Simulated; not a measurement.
Start from TiS₂ in the CdI2 type structure (space group P-3m1, No. 164; a = 3.410 Å, c = 5.742 Å; layered, stacked along the Cartesian z axis).

One thing is altered: every Ti is replaced by Zr; the structure is relaxed again.

Levels (PAW, earlier PAW set): r2SCAN+rVV10 (500 eV, no SOC); HSE06+SOC (420 eV, with spin-orbit coupling).

The geometry is relaxed with r2SCAN+rVV10.

- r2SCAN+rVV10 lowest conduction level above the VBM at special points = L 1.16 eV; M 1.34 eV; A 1.75 eV; Γ 1.79 eV

With HSE06+SOC at the same geometry, the lowest conduction level above the VBM at special points changes from L 1.16 eV; M 1.34 eV; A 1.75 eV; Γ 1.79 eV to L 1.66 eV; M 1.83 eV; A 2.32 eV; Γ 2.36 eV.

Single points use the geometry relaxed with r2SCAN+rVV10. HSE06 gaps are upper bounds (no full band path). The spin-orbit shifts are approximate. The levels and masses belong to the bands next to the band gap. No phonon test of stability was made. The runs without spin-orbit coupling are not spin-polarised.
